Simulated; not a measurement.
## Carrier doping in LiF

Start from LiF in the rock salt structure (space group Fm-3m, No. 225; a = 4.0682 Å).

Carriers are added at fixed cell with a uniform background and without spin polarisation, so magnetic states of the carriers were not tried; the Fermi–Dirac width is that of 300 K.

Levels (PAW): PBE (420 eV, spin-orbit coupling left out); PBEsol (420 eV, without spin-orbit coupling).

The base cell above is that of PBE; each level relaxes its own structures.

```csv
case,"shift of the gap caused by the change, PBE","shift of the gap caused by the change, PBEsol"
electrons 7.0×10^20 cm⁻³,-0.02 eV,-0.02 eV
electrons 1.0×10^21 cm⁻³,-0.03 eV,-0.03 eV
electrons 1.5×10^21 cm⁻³,-0.05 eV,?
electrons 2.0×10^21 cm⁻³,-0.06 eV,?
holes 7.0×10^20 cm⁻³,+0.04 eV,?
holes 1.0×10^21 cm⁻³,+0.05 eV,?
holes 1.5×10^21 cm⁻³,+0.08 eV,+0.08 eV
holes 2.0×10^21 cm⁻³,+0.11 eV,+0.10 eV
```

Q: What belongs in the blanks?

A: 
- electrons 1.5×10^21 cm⁻³, shift of the gap caused by the change, PBEsol: -0.04 eV
- electrons 2.0×10^21 cm⁻³, shift of the gap caused by the change, PBEsol: -0.06 eV
- holes 7.0×10^20 cm⁻³, shift of the gap caused by the change, PBEsol: +0.04 eV
- holes 1.0×10^21 cm⁻³, shift of the gap caused by the change, PBEsol: +0.05 eV

As rounded here, the two levels differ by at most 0.01 eV. They put the cases in the same order.

Carriers are added with a uniform compensating background; total energy and stress of such cells depend on the potential's zero and are not compared; many-body gap narrowing is missing at this level. Stability against distortions was not tested.
